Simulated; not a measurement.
Cl on the O site in HfSiO4 (I4_1/amd): one set of geometries, relaxed with PBE, evaluated (PAW, plane waves to 420 eV, 500 eV under r2SCAN) with PBE, r2SCAN.

Cell and caveats: 96-site cell; 2×2×2 shifted k-points; start: the O site; charged states image-corrected; no spin–orbit coupling; not converged in cell size; flagged in the runs: a host whose relaxation on this sampling wasn't shown to rest, a strain field that reaches the edge of the cell.

| quantity | PBE | r2SCAN |
|---|---|---|
| host gap (eV) | 5.31 | (withheld) |
| ε(+1/0) above the VBM (eV), not thermodynamic with PBE | 4.04 | (withheld) |
| ε(0/−1) above the VBM (eV), not thermodynamic with PBE | 3.31 | (withheld) |
| neutral formation energy against Cl2 molecule in a box, O2 molecule in a box (eV) | 6.52 | (withheld) |
| largest moment on one atom at charge 0 (μB) | 0.08 | (withheld) |

Given the lower rungs, what does r2SCAN give?


- host gap (eV), r2SCAN: 5.87
- ε(+1/0) above the VBM (eV), not thermodynamic with PBE, r2SCAN: 4.50
- ε(0/−1) above the VBM (eV), not thermodynamic with PBE, r2SCAN: 3.87
- neutral formation energy against Cl2 molecule in a box, O2 molecule in a box (eV), r2SCAN: 6.52
- largest moment on one atom at charge 0 (μB), r2SCAN: 0.08

The program is a code for electronic structure.
